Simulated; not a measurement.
## The (111) surface of germanium (in the relaxation 1 C–Ge bonds formed), C on one of 1 atoms under the surface, no caps (bottom of the slab: built like the top, H on every dangling bond, free)

Method: PBE (plane waves to 420 eV, PAW).

Set-up: 9 atoms, 12.4 Å thick at the start with caps and adatoms (thin: gaps and levels are the slab's own); mesh 8x8x1; 0.025 eV smearing; dipole correction on; 2 atoms held, the rest relaxed; start symmetry kept, larger cells not searched; spin-polarised, ending with about 0.6 μB a cell, a value that depends on the mesh; orders that need a larger cell were not tried, no spin-orbit, no U. The slab shows no gap on its mesh. In PBE it is, or lies within 0.01 eV a 1x1 cell of, the lowest of the 2 structures of its composition computed so far; subsurface sites and larger cells were not tried.

```yaml
work_function_of_the_top_face: 4.13 eV
energy_released_by_relaxation: 1.01 eV
cost: about 10 core-minutes (a rough figure)
```
